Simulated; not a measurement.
Consider this model of amorphous Si₁₈Pb₆O₄₂. The frame is taken from the quench, at a set temperature of 300 K (mean kinetic temperature of the stretch 323 K), run with the CHGNet potential and a short-range wall. O atoms were pushed apart under 1.9 Å during the dynamics, to hinder bonds among them. The volume is set by the preparation, not predicted. It is a model cell: composition and starting density were chosen by hand, and all elements were melted together. The stretch lasted under a few ps.

```
PbO7Si3
1.0
   10.03478     0.00000     0.00000
    0.00000    10.03478     0.00000
    0.00000     0.00000    10.03478
Si Pb O
18 6 42
Direct
  0.37378   0.93618   0.32496
  0.22481   0.80995   0.55604
  0.03276   0.54429   0.10720
  0.66872   0.35289   0.48717
  0.41215   0.75765   0.78332
  0.96869   0.24866   0.08672
  0.91387   0.40729   0.33105
  0.89380   0.93872   0.28587
  0.85828   0.73839   0.17882
  0.69750   0.81457   0.65733
  0.53588   0.16418   0.29781
  0.19706   0.94508   0.78604
  0.14436   0.11466   0.27298
  0.17700   0.36305   0.46181
  0.64597   0.82109   0.34540
  0.99511   0.72557   0.68365
  0.29587   0.54634   0.98525
  0.11547   0.43215   0.74501
  0.96073   0.14056   0.69978
  0.54163   0.12653   0.66546
  0.69740   0.03957   0.97594
  0.37267   0.20848   0.01393
  0.73807   0.38980   0.85365
  0.44106   0.49989   0.30632
  0.25315   0.00201   0.23262
  0.71147   0.29828   0.64419
  0.03132   0.56869   0.70890
  0.99318   0.53089   0.25912
  0.77931   0.44552   0.41700
  0.45933   0.05512   0.39736
  0.19726   0.21590   0.38032
  0.59250   0.09549   0.16548
  0.90910   0.64288   0.05695
  0.87767   0.18148   0.96769
  0.38631   0.44010   0.05171
  0.84958   0.90591   0.12757
  0.09713   0.16156   0.12668
  0.21085   0.96366   0.61828
  0.73136   0.97071   0.68028
  0.00580   0.04359   0.33018
  0.57904   0.76312   0.75661
  0.57642   0.21418   0.87733
  0.08293   0.82316   0.79145
  0.34874   0.90091   0.83745
  0.20793   0.36065   0.62064
  0.17665   0.61986   0.07326
  0.90333   0.28497   0.22950
  0.32726   0.71374   0.65582
  0.01292   0.36782   0.45037
  0.70883   0.71218   0.23595
  0.43127   0.28140   0.25280
  0.06652   0.76445   0.54496
  0.22265   0.47048   0.85795
  0.65270   0.21352   0.40342
  0.02728   0.39585   0.04085
  0.39587   0.66054   0.91339
  0.99035   0.33042   0.78421
  0.23930   0.48059   0.38527
  0.95888   0.78611   0.30344
  0.30883   0.82399   0.41996
  0.74876   0.95105   0.36238
  0.49889   0.84346   0.26704
  0.12761   0.07550   0.84849
  0.53099   0.42185   0.50887
  0.63678   0.76655   0.49970
  0.83647   0.73104   0.67735
```

These are PBE, scalar-relativistic without spin-orbit coupling (plane waves to 420 eV, PAW) values and carry that method's errors. Sampling: the zone centre alone; Fermi-Dirac width 0.02 eV; no spin polarisation.

What static pressure (without the ions' kinetic part) does the frame have on this sampling and cutoff?

1.63 GPa

Give the DFT forces beside those of the CHGNet potential, and the mean absolute difference of the components.


```csv
atom,Fx,Fy,Fz,Fx CHGNet,Fy CHGNet,Fz CHGNet
Si1,0.94,-0.61,-0.03,0.87,-0.42,-0.21
Si2,0.25,0.03,0.33,0.20,-0.07,0.30
Si3,1.35,0.20,-1.94,1.11,0.19,-1.87
Si4,-0.21,-0.87,2.23,0.06,-1.11,1.87
Si5,1.63,-0.70,1.89,1.78,-0.51,1.97
Si6,-0.12,0.48,-2.04,-0.43,0.32,-1.98
Si7,0.33,0.64,2.52,0.25,0.56,1.97
Si8,0.48,0.35,0.73,0.38,0.37,0.67
Si9,0.31,0.82,-0.69,0.19,0.71,-0.78
Si10,-0.52,0.37,-2.07,-0.51,0.00,-1.87
Si11,0.22,1.24,0.11,0.36,1.01,0.06
Si12,-1.68,0.90,-0.21,-1.48,0.93,-0.19
Si13,-1.19,-0.93,0.34,-1.18,-0.77,0.27
Si14,-1.33,-1.44,-0.52,-1.28,-1.55,-0.37
Si15,-0.98,-0.05,0.21,-0.93,0.00,0.15
Si16,2.03,-0.80,1.36,1.75,-0.72,1.29
Si17,-0.09,1.27,-2.81,-0.27,1.48,-2.73
Si18,-0.91,-0.33,-0.67,-0.74,-0.62,-0.60
Pb19,0.21,-1.06,-0.41,0.19,-0.69,-0.14
Pb20,0.53,0.36,-0.15,0.33,0.32,-0.03
Pb21,-0.26,-0.83,0.04,0.03,-0.63,0.07
Pb22,0.59,0.95,0.50,0.26,0.61,0.47
Pb23,-0.14,-0.56,-0.57,0.19,-0.51,-0.44
Pb24,0.28,0.46,0.22,0.10,0.04,0.14
O25,1.65,-0.99,0.31,1.62,-1.05,0.33
O26,0.41,-0.12,-0.63,0.37,0.05,-0.60
O27,0.15,0.25,0.10,0.17,0.22,0.08
O28,-1.05,-0.16,1.51,-0.83,-0.10,1.51
O29,1.14,0.53,-1.75,0.92,0.53,-1.47
O30,-0.82,-0.29,0.08,-0.99,-0.22,0.03
O31,0.52,0.59,1.14,0.59,0.57,1.07
O32,-0.27,0.05,-0.46,-0.38,0.18,-0.51
O33,-0.16,0.31,0.02,-0.05,0.38,0.00
O34,-0.19,0.91,1.30,-0.14,0.78,1.19
O35,0.76,-1.25,0.93,1.01,-1.28,1.15
O36,0.58,-0.61,0.17,0.75,-0.60,0.21
O37,0.86,0.15,-0.64,0.98,0.04,-0.67
O38,0.82,-0.55,0.58,0.81,-0.50,0.50
O39,-0.91,0.05,-0.04,-0.84,-0.10,0.02
O40,-0.11,0.13,0.27,-0.10,0.08,0.20
O41,-1.58,-0.02,0.41,-1.52,0.03,0.29
O42,0.02,0.39,0.18,-0.19,0.34,0.07
O43,-0.87,-1.00,0.01,-0.82,-1.03,0.10
O44,-0.14,0.58,-0.16,-0.25,0.38,-0.22
O45,-0.77,0.16,1.44,-0.68,0.34,1.41
O46,-0.74,-0.82,0.32,-0.72,-0.77,0.35
O47,-1.78,-0.49,-0.17,-1.66,-0.39,0.00
O48,-1.56,0.63,-1.80,-1.58,0.67,-1.82
O49,0.06,-0.34,0.93,0.08,-0.31,1.01
O50,0.17,-0.50,0.28,0.11,-0.37,0.49
O51,0.66,-1.13,-0.14,0.54,-0.91,-0.12
O52,1.42,-0.06,-1.08,1.43,-0.03,-1.01
O53,-0.02,-0.27,0.00,0.02,-0.12,0.04
O54,0.23,-0.09,-0.45,0.18,-0.06,-0.43
O55,-0.15,0.65,-0.23,-0.06,0.66,-0.17
O56,-0.53,-0.27,0.01,-0.54,-0.20,-0.01
O57,1.00,1.75,-0.21,0.89,1.60,-0.30
O58,0.94,1.31,-0.80,1.19,1.49,-0.91
O59,-0.84,-0.18,-0.64,-0.97,-0.20,-0.91
O60,-0.99,-0.24,0.29,-1.01,-0.29,0.38
O61,0.43,-0.26,-0.31,0.38,-0.37,-0.27
O62,0.51,0.16,0.25,0.53,0.16,0.16
O63,1.17,-0.39,-0.30,1.12,-0.35,-0.21
O64,-1.34,0.80,-0.33,-1.40,1.02,-0.24
O65,0.33,0.67,0.81,0.38,0.56,0.89
O66,-0.71,0.07,0.41,-0.62,0.19,0.33
```
(forces in eV/Å)
Mean absolute difference 0.107 eV/Å against an r.m.s. DFT component of 0.84 eV/Å.
